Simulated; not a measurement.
Take MgO in the rock salt structure (space group Fm-3m, No. 225; a = 4.254 Å) as the base. Axes: x, y, z lie along the cube axes.

Calculations: PBE (PAW; 420 eV plane waves; scalar-relativistic without spin-orbit coupling).

Before the change:

| Quantity | Result |
|---|---|
| Pressure | 0.01 GPa |
| Volume per atom | 9.62 Å³ |

The change: tensile biaxial strain of 0.50 % in the plane normal to [001], as in epitaxy on a mismatched substrate; the out-of-plane cell vector and the atoms relax.

**Question.** Estimate the effect on the pressure and volume per atom.

**Answer.** The pressure (mean of the normal stresses, compression positive) decreases by 0.96 GPa, from 0.01 GPa to -0.95 GPa; the volume per atom increases by 0.064 Å³ to 9.69 Å³.

Whether these cells are dynamically stable was not tested.
